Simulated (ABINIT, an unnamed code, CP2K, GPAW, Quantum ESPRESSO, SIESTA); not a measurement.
## One structure in several programs: HgS (F-43m, 2 atoms in the cell)

Self-consistent single point.

```yaml
crystal:
  lattice:
    - [0.00000, 2.92500, 2.92500]
    - [2.92500, 0.00000, 2.92500]
    - [2.92500, 2.92500, 0.00000]
  atoms:
    - { symbol: Hg, position: [0.00000, 0.00000, 0.00000] }
    - { symbol: S, position: [0.25000, 0.25000, 0.25000] }
```

All programs got the same cell, k-point mesh and kind of occupations (in the unnamed code's words: kpoints.mp_grid.grid = 5 5 5; scf.occupations.method = fermi_dirac; scf.occupations.width = 0.01 eV); potentials, basis and cutoffs are each program's usual ones.

```tsv
code	model	pressure (GPa)	k-points	cutoff
Quantum ESPRESSO	PBE, PseudoDojo standard norm-conserving (PBE) pseudopotentials	4.33	10	70 Ry
SIESTA	GGA PBE, numerical atomic orbitals TZP, PseudoDojo PBE standard norm-conserving potentials (rewritten from UPF to PSML)	3.45	63	grid 300 Ry
ABINIT	PBE, norm-conserving pseudopotentials (PseudoDojo nc-sr-05 PBE standard)	4.32	10	898 eV
GPAW	PBE, GPAW PAW datasets PBE (gpaw-data 1.0.1)	4.96	10	600 eV
CP2K	PBE, GPW, DZVP-MOLOPT-SR-GTH basis, GTH-PBE potentials (GTH_POTENTIALS)	5.25	63	grid 500 Ry
unnamed code	PBE, default PAW files	4.38	10	420 eV
```

No clean gap comes from Quantum ESPRESSO, SIESTA, ABINIT, GPAW, CP2K and the unnamed code: levels at the Fermi energy touch, overlap or are partly filled at this smearing.

The spread over the programs that give each value: pressure within 1.80 GPa.

The starting cell has typed, rounded lattice constants, without a prior relaxation at this level. On the unnamed code's run: Spin-orbit coupling is off. In the base run, with a pressure of about 4 GPa the cell is away from its equilibrium volume at this level. The run gives no clean gap (levels at the Fermi energy touch, overlap or are partly filled at this smearing), which alone does not show that the compound is a metal.

### Question
Why do the programs differ, and what cannot be compared?

### Answer
Differences of this kind can come from the potentials, where these differ, and from what each basis and cutoff leave unconverged. The valence holds different numbers of electrons (Quantum ESPRESSO 26, SIESTA 26, ABINIT 26, GPAW 24, CP2K 18, the unnamed code 26). The zero of total energies and Fermi levels follows the potentials and each program's conventions, so they are not compared here. SIESTA and CP2K use small atom-centred bases, whose incompleteness enters pressures, forces and empty levels differently from a plane-wave cutoff. The unnamed code's pressure is given at a fixed set of plane waves, as the other plane-wave codes print theirs; with its correction for the finite basis it is 4.41 GPa. The programs reduce the same mesh by symmetry to different extents, which changes the work and not the result.

Left out of this page: Elk and FLEUR (not drawn, or without a comparable value).

Keys are those of the unnamed code.
